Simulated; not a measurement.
The reference is Si in the diamond structure (space group Fd-3m, No. 227; a = 5.470 Å). Axes: x, y, z lie along the cube axes.

Computed with PBE, without spin-orbit coupling.

Before the change:

The band gap is 0.61 eV, the valence-band top at Γ is 0.00, 0.00, 0.00 eV and the pressure comes out as 0.00 GPa.

One thing is altered: a pure shear with ε_xy = ε_yx = 0.0086, atoms relaxed at fixed cell.

### Question
Predict the new band gap.

### Answer
The band gap falls by 0.09 eV to 0.52 eV.

### Question
Predict the new valence-band top at Γ.

### Answer
The valence-band top at Γ (three highest levels, from the VBM) goes from 0.00, 0.00, 0.00 eV to 0.00, -0.08, -0.15 eV.

### Question
Predict the new pressure.

### Answer
The pressure (mean of the normal stresses, compression positive) is still 0.00 GPa.

The cells carry an imposed strain or load. No phonon test of stability was made.
